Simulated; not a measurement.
Take KNbO3 in the cubic perovskite structure (space group Pm-3m, No. 221; a = 3.996 Å) as the base.

Levels (PAW): r2SCAN (500 eV, no spin-orbit coupling); HSE06 (420 eV, scalar-relativistic without spin-orbit coupling).

Its gap is 1.95 eV with r2SCAN and 2.83 eV with HSE06.

Perturbation: cell and atoms relaxed at a pressure of 15 GPa.

With r2SCAN the gap becomes 2.10 eV.

Question: If the HSE06 correction stayed the same, what would the HSE06 gap be, and what does the HSE06 run give?

Answer: A rigid correction of +0.88 eV gives 2.98 eV. The HSE06 run gives 3.00 eV, so the two effects roughly add.

Single points use the geometry relaxed with r2SCAN. The hybrid gap comes from the SCF mesh plus the semilocal run's edge points and a few special points and is an upper bound. Load acts through the strain it causes; cell and atoms are relaxed under it. Stability against distortions was not tested. Competing high-pressure phases were not computed. Many cubic perovskites are stable only at high temperature; tilts and polar distortions were not tested. This is not the structure that KNbO3 has at room temperature and ambient pressure.
